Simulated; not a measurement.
The parent structure is BAs in the zinc blende structure (space group F-43m, No. 216; a = 4.784 Å).

Modification: N replaces 50.0 % of the As, ordered in a cell of 8 atoms (starting symmetry Cm) and fully relaxed.

The other end (x = 1) is BN in the zinc blende structure (space group F-43m, No. 216): 5.88 Å³/atom, gap 5.00 eV.

Levels (PAW): r2SCAN (500 eV, no spin-orbit coupling); HSE06 (420 eV, without spin-orbit coupling).

The geometry is relaxed with r2SCAN.

| Item | Value |
|---|---|
| r2SCAN band gap | 0.36 eV |

With HSE06 at the same geometry, the band gap increases by 0.54 eV, from 0.36 eV to 0.90 eV.

Single points use the geometry relaxed with r2SCAN. HSE06 was sampled on its mesh, a few special points and the semilocal edge points, so its gap is an upper bound. Each cell is one ordered arrangement of few atoms, which overstates ordering effects compared with a random alloy. No phonon test of stability was made.
